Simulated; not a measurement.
Start from ScCuO₂ (space group P6_3/mmc, No. 194; a = 3.2028 Å, c = 11.2844 Å).

The change: every lattice vector is shortened by 1.70 %; the atoms relax in the strained cell.

Levels (PAW): PBEsol (420 eV, no SOC); r2SCAN (500 eV, no spin-orbit coupling).

The geometry is relaxed with PBEsol.

| Property | Result |
|---|---|
| PBEsol pressure | 9.00 GPa |
| PBEsol band gap | 2.32 eV |
| PBEsol gap character | direct at M |

Task: How does going to r2SCAN change the pressure, band gap and gap character?

Result: The pressure goes up by 2.96 GPa (9.00 GPa → 11.96 GPa); the band gap grows by 0.255 eV, from 2.32 eV to 2.58 eV; the gap character remains direct at M.

Single points use the geometry relaxed with PBEsol. Their cutoffs differ, which shifts pressures a little. Stability against distortions was not tested. No Hubbard U is applied. All final runs are without spin polarisation.
